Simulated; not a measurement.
BeSO₄ (I-4, No. 82), treated with HSE06 (plane waves, PAW).

Settings: plane-wave cutoff 500 eV, 6×6×6 k mesh, gaussian smearing 0.02 eV, scalar-relativistic PAW data made under PBE.

Cell (relaxed with r²SCAN):

BeO₄S has the tetragonal space group I-4 (No. 82), Pearson symbol tI12. Cell: a = b = 4.493 Å, c = 6.915 Å, α = β = γ = 90.00°. Be on 2d is coordinated by 4 O at 1.619 Å (tetrahedral). S on 2a has 4 O at 1.473 Å (tetrahedral). O on 8g has 1 S at 1.473 Å and 1 Be at 1.619 Å (bent). (Neighbours: up to the widest gap in distance over summed covalent radii, below 1.35, at either atom; cation-cation and far metal-metal contacts left out.)
(The calculation used a cell of 6 atoms; values per cell refer to that cell.)

Q: Estimate the band gap that the calculation returns.

A: 
- band gap: 9.14 eV (on the SCF k mesh)

Note: cell and atoms aren't relaxed at this level (largest force component 0.24 eV/Å, pressure -1.1 GPa).

The computed numbers hold no vibrational or temperature effects.

Computing time: very roughly 5 core-minutes.
